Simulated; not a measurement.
Results of LDA (PAW) for CsCl-type FeAl.

Settings: plane-wave cutoff 520 eV, 22×22×22 k mesh, Fermi–Dirac smearing of 0.035 eV, no spin polarisation, scalar-relativistic PAW data made under PBE.

Computed at the level's own relaxed cell.

Hill averages of the elastic tensor: K = 207.3 GPa, G = 120.1 GPa. Volume 11.112 Å³/atom, mean atomic mass 41.413 u.

Problem. Work out the density, the sound velocities of a polycrystal and the elastic Debye temperature, and Pugh's ratio at this level.

Solution. ρ = 1.66054 × 41.413/11.112 = 6.189 g/cm³. v_l = √[(K + 4G/3)/ρ] = 7.705 km/s and v_t = √(G/ρ) = 4.405 km/s. The mean follows from 3/v_m³ = 1/v_l³ + 2/v_t³: v_m = 4.895 km/s. Θ_D = (ħ/k_B) v_m (6π²/V)^(1/3) = 76.38 K Å s/km × 4.895 × 1.7467 Å⁻¹ = 653 K, counting all atoms of the cell. K/G = 1.73, to be set beside Pugh's rough bound of 1.75 between brittle and ductile metals.
